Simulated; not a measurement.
BeO is taken in the hexagonal space group P6₃mc (No. 186), the wurtzite structure, Pearson symbol hP4. Conventional cell: a = b = 2.693 Å, c = 4.373 Å, α = β = 90.00°, γ = 120.00°. Be on 2b sees 4 O at 1.644–1.652 Å (tetrahedral). O on 2b has 4 Be at 1.644–1.652 Å (tetrahedral). (Neighbours: up to the widest gap in distance over summed covalent radii, below 1.35, at either atom; cation-cation and far metal-metal contacts left out.)

Dynamical quadrupoles are not included, which affects long acoustic waves in this non-centrosymmetric crystal.

Q: What linear thermal expansion coefficients do quasi-harmonic approximation on PBEsol density-functional theory (plane waves, PAW) give at 650 K, and what isobaric heat capacity per mole of formula units and Grüneisen parameter?

A: α in the basal plane = 9.5 × 10⁻⁶ K⁻¹; α along c = 8.3 × 10⁻⁶ K⁻¹; C_P = 43.6 J/(mol K); γ = 1.08. The crystal is held in this phase throughout; melting and phase transitions are not modelled.

The program is an electronic-structure code.
